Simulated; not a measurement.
# A constructed model of the (111) surface of fcc Pd, p(2x2) layer of Se, one a cell, on the site that continues the host's stacking (bottom of the slab: a bare face, its two planes held)

These are PBE (plane waves to 420 eV, PAW) values and carry that method's errors.

Slab: 25 atoms, 13.6 Å thick at the start; k 8x8x1, smearing 0.1 eV, dipole-corrected; 8 atoms held, the rest relaxed; held to the start's symmetry, so lower structures may exist; no spin, no spin-orbit, no U. It is one candidate, not shown to be the stable structure of the face.

```json
{
  "work_function_of_the_top_face": "4.95 eV",
  "energy_released_by_relaxation": "0.80 eV",
  "cost": "very roughly 26 core-minutes"
}
```
